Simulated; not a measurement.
## One base run on MgCu6O2F10 (P1, 19 atoms in the cell) and variants with one or two settings moved

```yaml
crystal:
  lattice:
    - [5.55747, 0.00000, 0.00000]
    - [-2.25364, 5.57827, 0.00000]
    - [-2.76629, -1.86784, 7.49721]
  atoms:
    - { symbol: Mg, position: [0.48153, 0.80710, 0.83573] }
    - { symbol: Cu, position: [0.84712, 0.59912, 0.60564], spin: 1.0 }
    - { symbol: Cu, position: [0.49376, 0.30615, 0.80941], spin: 1.0 }
    - { symbol: Cu, position: [0.51947, 0.67561, 0.19353], spin: 1.0 }
    - { symbol: Cu, position: [0.03614, 0.39130, 0.33464], spin: 1.0 }
    - { symbol: Cu, position: [0.46898, 0.00295, 0.46994], spin: 1.0 }
    - { symbol: Cu, position: [0.07495, 0.00863, 0.02886], spin: 1.0 }
    - { symbol: O, position: [0.63603, 0.30143, 0.63429] }
    - { symbol: O, position: [0.33450, 0.67944, 0.34509] }
    - { symbol: F, position: [0.27134, 0.76989, 0.99309] }
    - { symbol: F, position: [0.79377, 0.85076, 0.75168] }
    - { symbol: F, position: [0.21946, 0.88008, 0.64103] }
    - { symbol: F, position: [0.33252, 0.28758, 0.98599] }
    - { symbol: F, position: [0.26742, 0.46471, 0.69129] }
    - { symbol: F, position: [0.79379, 0.56011, 0.34475] }
    - { symbol: F, position: [0.74610, 0.73254, 0.04116] }
    - { symbol: F, position: [0.74814, 0.10294, 0.35214] }
    - { symbol: F, position: [0.20312, 0.17638, 0.27970] }
    - { symbol: F, position: [0.72351, 0.16516, 0.95369] }
```
(The spins are starting values, not results.)

Base run A: LDA (PW92), default PAW files made with PBE, self-consistent single point.

Its settings: kpoints.mp_grid.grid = 3 2 2; hamiltonian.xc = lda; hamiltonian.pseudopotentials = {kind: paw} (the program's default PAW files); magnetization.spin_polarized = true; scf.occupations.method = gaussian; scf.occupations.width = 0.136 eV.

The starting cell comes from a database of computed structures (which also holds hypothetical and non-ambient phases and stackings), without a prior relaxation at this level. The magnetic order is the one reached from the typed start; others were not searched systematically. The program warned that a starting moment was not kept. In the base run, with a pressure of about -9 GPa the cell is away from its equilibrium volume at this level. The program's pressure includes its estimate of the finite-basis (Pulay) stress. The run gives no clean gap (levels at the Fermi energy touch, overlap or are partly filled at this smearing), which alone does not show that the compound is a metal. Without a gap this mesh is coarse (it stands for a supercell whose shortest vector is 12 Å).

A dash stands where there is no value to compare (another energy zero or no entropy term, no result, no spin, no clean gap, or a mesh too coarse for one). Absolute energies have different zeros for different potentials, functionals, Hubbard and dispersion terms and are not compared across them.

Runs:
- B: hamiltonian.xc: lda → pbesol; hamiltonian.dispersion: default → d3bj [PBEsol-D3BJ]
- C: hamiltonian.xc: lda → rpbe; hamiltonian.dispersion: default → d4 [RPBE-D4]

```csv
run,pressure (GPa),largest force (eV/Å),size of the net moment (μB/atom),dispersion energy (eV/atom)
A,-9.45,0.516,0.11,–
B,-5.61,0.255,0.11,-0.123
C,1.36,0.369,0.19,-0.358
```

Run B against A: The pressure goes from -9.45 to -5.61 GPa, the largest force goes from 0.516 to 0.255 eV/Å and the size of the net moment stays at 0.11 μB/atom.

Run C against A: The pressure goes from -9.45 to 1.36 GPa, the largest force goes from 0.516 to 0.369 eV/Å and the size of the net moment goes from 0.11 to 0.19 μB/atom. The two runs ended in different magnetic orders: the moment on the second Cu listed points against that on the first in A (and B), but along it in C. The differences between C and A therefore mix the change of functional and dispersion with a change of magnetic order.

Left out of this page: 3 runs of the series unsound by tests on forces, stress, charge or solver warnings.

Keys are those of the program.
